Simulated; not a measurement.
HgTe: x(Cd) = 0.25, 8 atoms, Pmm2

Start from HgTe in the zinc blende structure (space group F-43m, No. 216; a = 6.5728 Å).

The other end (x = 1) is CdTe in the zinc blende structure (space group F-43m, No. 216): 35.24 Å³/atom, gap 1.17 eV.

Now apply this change: a fraction x = 0.25 of the Hg sites is given to Cd, ordered in a cell of 8 atoms (starting symmetry Pmm2) and fully relaxed.

Computed with r2SCAN, without spin-orbit coupling. Settings: 10×5×7 k-points, 0.05 eV Fermi–Dirac smearing, for the changed cell.

```tsv
quantity	base	changed	shift
volume per atom	35.49 Å³	35.43 Å³	-0.06 Å³
density	7.68 g/cm³	7.17 g/cm³	-0.503 g/cm³
shortest interatomic distance	2.846 Å	2.838 Å	-0.008 Å
band gap	zero	zero	–
mixing energy (to 0.01 eV only: unlike meshes or grids)	–	0.00 eV/atom	–
deviation of the volume from the linear (Vegard-type) interpolation	–	0.0 %	–
mean first-shell distances	–	Hg–Te 2.846 Å (end compound 2.846 Å), Cd–Te 2.840 Å (end compound 2.839 Å)	–
```

Final structure:

```xyz
8
Lattice="4.6484 0.0000 0.0000 0.0000 9.2910 0.0000 0.0000 0.0000 6.5634" Properties=species:S:1:pos:R:3 pbc="T T T"
Te     2.3242     0.0000     4.9212
Te     0.0000     6.9656     1.6385
Te     2.3242     4.6455     4.9330
Te     0.0000     2.3254     1.6385
Hg     0.0000     0.0000     6.5615
Hg     2.3242     6.9681     3.2811
Cd     0.0000     4.6455     6.5619
Hg     2.3242     2.3228     3.2811
```

These are small ordered cells, not random alloys; other orderings at the same x differ. With Hg and Te present, leaving out spin-orbit coupling can change the band edges. Stability against distortions was not tested. The final runs are not spin-polarised. A zero or small gap of CdHg3Te4 and HgTe can be the functional's error rather than a property of the material.
